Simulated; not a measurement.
GaN under load (space group P6_3mc), the program with PBEsol, rigid bands. Condition of this run: uniaxial stress zz = 3 GPa (compression positive) (the target of the relaxation). Band gap 1.93 eV, N_c = 1.86e18 cm⁻³ and N_v = 8.17e19 cm⁻³ at 300 K, conductivity masses along x (a = (3.19, 0.00, 0.00) Å; b = (-1.59, 2.76, 0.00) Å; c = (0.00, 0.00, 5.14) Å) of 0.188 mₑ (electrons) and 1.64 mₑ (holes). Take k_BT = 0.02585 eV.

Task: Find the intrinsic carrier density and the intrinsic Fermi level.

Result: n_i = √(N_c N_v) exp(−E_g/2k_BT) = 1.23e19 × exp(−37.33) = 7.6e2 cm⁻³. The level lies (k_BT/2) ln(N_v/N_c) = 49 meV from mid-gap (positive towards the conduction band). Each 0.1 eV added to the gap lowers n_i by a factor of 6.9.

Task: What thermal injection velocity √(2k_BT/πm) limits a ballistic channel along the direction named?

Result: 1.24e7 cm/s for electrons and 4.20e6 cm/s for holes, a ratio of √(m_h/m_e) = 2.95, for dilute carriers.

Task: A film of it is 8 nm thick, with its normal along the direction named. Estimate the confinement energies in an infinite well.

Result: ħ²π²/(2m t²) = 0.376 eV·nm²/(m/mₑ × t²) gives 31.3 meV for electrons and 3.58 meV for holes, so the gap would widen to about 1.96 eV. Finite barriers and nonparabolic bands lower this, and with several valleys or bands the heaviest mass along the normal sets the lowest level, not this average.

Rigid bands with the computed gap, which PBEsol makes much too small for GaN, so the real intrinsic density is many orders of magnitude lower; masses take one relaxation time for all states. Spin-orbit coupling is left out; where it splits the top of the valence band, N_v and the p-type Seebeck coefficient come out somewhat high without it.
